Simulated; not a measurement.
Defect migration in epsilon TaN: Al-vacancy pair (Al on one host Ta site, one Ta site vacant), neutral cell. Computed with PBE, PAW (plane waves to 420 eV).

72-site cell at the relaxed PBE lattice, a 2×2×3 k-point mesh shifted by half a step along c, smearing 0.10 eV, spin-restricted, no finite-size correction. Static, classical nuclei. Spin-orbit coupling is left out. Forms of the defect that were not tried may lie lower.

Barriers: single points on a 4×4×4 k-point mesh shifted by half a step along c at the bands' geometries.

The step: direct exchange of Al with the vacancy (Al-vacancy distance between ideal sites 2.92 Å throughout). Atoms about the jump, Cartesian Å from the middle of the jump, before and after:

```
atom     x0     y0     z0     x1     y1     z1
----  -----  -----  -----  -----  -----  -----
Al1    0.00   0.00  -1.80   0.00   0.00   1.80
N2     1.92   0.00  -1.41   2.09   0.00  -1.44
N3     2.09   0.00   1.44   1.92   0.00   1.41
N4    -0.96  -1.66  -1.41  -1.04  -1.81  -1.44
N5    -1.04  -1.81   1.44  -0.96  -1.66   1.41
N6    -0.96   1.66  -1.41  -1.04   1.81  -1.44
N7    -1.04   1.81   1.44  -0.96   1.66   1.41
Ta8    2.64  -1.49   0.03   2.64  -1.49  -0.03
Ta9   -0.03  -3.03   0.03  -0.03  -3.03  -0.03
Ta10   2.64   1.49   0.03   2.64   1.49  -0.03
Ta11  -2.61  -1.54   0.03  -2.61  -1.54  -0.03
Ta12  -0.03   3.03   0.03  -0.03   3.03  -0.03
Ta13  -2.61   1.54   0.03  -2.61   1.54  -0.03
N14    1.57  -2.73  -1.44   1.57  -2.73  -1.45
N15    1.57  -2.73   1.45   1.57  -2.73   1.44
N16    1.57   2.73  -1.44   1.57   2.73  -1.45
N17    1.57   2.73   1.45   1.57   2.73   1.44
N18   -3.15   0.00  -1.44  -3.15   0.00  -1.45
N19   -3.15   0.00   1.45  -3.15   0.00   1.44
```

Where do these atoms stand at the saddle point, and how high is it?


```csv
atom,x,y,z
Al1,0.04,-0.04,-0.01
N2,1.94,0.00,-1.39
N3,1.94,0.00,1.38
N4,-0.96,-1.68,-1.39
N5,-0.96,-1.68,1.38
N6,-0.98,1.72,-1.40
N7,-0.98,1.72,1.40
Ta8,2.62,-1.50,0.00
Ta9,0.00,-3.01,0.00
Ta10,2.62,1.50,0.00
Ta11,-2.60,-1.51,0.00
Ta12,-0.01,3.02,0.00
Ta13,-2.59,1.53,0.00
N14,1.59,-2.75,-1.47
N15,1.59,-2.75,1.46
N16,1.59,2.76,-1.47
N17,1.59,2.76,1.46
N18,-3.17,0.01,-1.47
N19,-3.17,0.01,1.46
```
It lies 1.97 eV above the start and 1.97 eV above the end. The saddle point's order was not checked, and it lies on a symmetry element of the cell, where a band can be held. Symmetry-equivalent saddle points exist between the same ends.
